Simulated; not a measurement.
A structure of (LiBr)6/(KF)6 rock salt (001) superlattice on BaO off equilibrium:

```
CELL_PARAMETERS angstrom
      3.94120     0.00000     0.00000
      0.00000     3.94120     0.00000
      0.00000     0.00000    31.97287
ATOMIC_POSITIONS crystal
  Li 0.00000 0.00000 0.00000
  Br 0.50000 0.50000 0.00000
  Li 0.50000 0.50000 0.08452
  Br 0.00000 0.00000 0.08452
  Li 0.00000 0.00000 0.16904
  Br 0.50000 0.50000 0.16904
  Li 0.50000 0.50000 0.25357
  Br 0.00000 0.00000 0.25357
  Li 0.00000 0.00000 0.33809
  Br 0.50000 0.50000 0.33809
  Li 0.50000 0.50000 0.42261
  Br 0.00000 0.00000 0.42261
  K  0.00000 0.00000 0.50594
  F  0.50000 0.50000 0.50594
  K  0.50000 0.50000 0.58809
  F  0.00000 0.00000 0.58809
  K  0.00000 0.00000 0.67023
  F  0.50000 0.50000 0.67023
  K  0.50000 0.50000 0.75238
  F  0.00000 0.00000 0.75238
  K  0.00000 0.00000 0.83452
  F  0.50000 0.50000 0.83452
  K  0.50000 0.50000 0.91667
  F  0.00000 0.00000 0.91667
```

Method: PBE (plane waves to 420 eV, PAW). No spin–orbit coupling. Its k-point mesh 6×6×1, Fermi–Dirac width 0.01 eV.

Problem. What forces act on the atoms (eV/Å, in the order given), and what is the pressure?

Solution. 
```json
[
 {"atom": "Li1", "Fx": "0.000", "Fy": "0.000", "Fz": "-0.243"},
 {"atom": "Br2", "Fx": "0.000", "Fy": "0.000", "Fz": "1.886"},
 {"atom": "Li3", "Fx": "0.000", "Fy": "0.000", "Fz": "-0.029"},
 {"atom": "Br4", "Fx": "0.000", "Fy": "0.000", "Fz": "-0.013"},
 {"atom": "Li5", "Fx": "0.000", "Fy": "0.000", "Fz": "0.002"},
 {"atom": "Br6", "Fx": "0.000", "Fy": "0.000", "Fz": "0.001"},
 {"atom": "Li7", "Fx": "0.000", "Fy": "0.000", "Fz": "-0.002"},
 {"atom": "Br8", "Fx": "0.000", "Fy": "0.000", "Fz": "-0.001"},
 {"atom": "Li9", "Fx": "0.000", "Fy": "0.000", "Fz": "0.029"},
 {"atom": "Br10", "Fx": "0.000", "Fy": "0.000", "Fz": "0.013"},
 {"atom": "Li11", "Fx": "0.000", "Fy": "0.000", "Fz": "0.243"},
 {"atom": "Br12", "Fx": "0.000", "Fy": "0.000", "Fz": "-1.886"},
 {"atom": "K13", "Fx": "0.000", "Fy": "0.000", "Fz": "1.937"},
 {"atom": "F14", "Fx": "0.000", "Fy": "0.000", "Fz": "-0.430"},
 {"atom": "K15", "Fx": "0.000", "Fy": "0.000", "Fz": "0.000"},
 {"atom": "F16", "Fx": "0.000", "Fy": "0.000", "Fz": "0.015"},
 {"atom": "K17", "Fx": "0.000", "Fy": "0.000", "Fz": "0.000"},
 {"atom": "F18", "Fx": "0.000", "Fy": "0.000", "Fz": "-0.001"},
 {"atom": "K19", "Fx": "0.000", "Fy": "0.000", "Fz": "0.000"},
 {"atom": "F20", "Fx": "0.000", "Fy": "0.000", "Fz": "0.001"},
 {"atom": "K21", "Fx": "0.000", "Fy": "0.000", "Fz": "0.000"},
 {"atom": "F22", "Fx": "0.000", "Fy": "0.000", "Fz": "-0.015"},
 {"atom": "K23", "Fx": "0.000", "Fy": "0.000", "Fz": "-1.937"},
 {"atom": "F24", "Fx": "0.000", "Fy": "0.000", "Fz": "0.430"}
]
```

Pressure: 0.55 GPa.
